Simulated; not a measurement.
A calculation on LiAlO2 (R-3m, No. 166, 4 atoms in the cell; start mp-8001; the layered α phase, of α-NaFeO2 type) returned lattice constant a 2.792 Å, lattice parameter c 14.166 Å, equilibrium volume per atom 7.97 Å³/atom.

Task: Which level of theory produced these numbers?
(A) PBE-D4
(B) PBE
(C) HSE06
(D) LDA

Result: C, HSE06

The others give: PBE 2.826 Å, 14.351 Å, 8.27 Å³/atom; LDA 2.772 Å, 13.944 Å, 7.73 Å³/atom; PBE-D4 2.807 Å, 14.160 Å, 8.05 Å³/atom.

Unless a cell is named, each level is at its own relaxed cell (HSE06 7.97, LDA 7.73, PBE 8.27, PBE-D4 8.05 Å³/atom).

Caveats: the relaxation could not lower the start's symmetry, so the cell can be a saddle point above a distorted one (PBE, LDA, PBE-D4, HSE06). The program's density-functional and Hartree–Fock values are scalar-relativistic unless marked +SOC, with PAW data made under PBE.

A start named mp-… is a Materials Project structure, which need not be a measured phase.
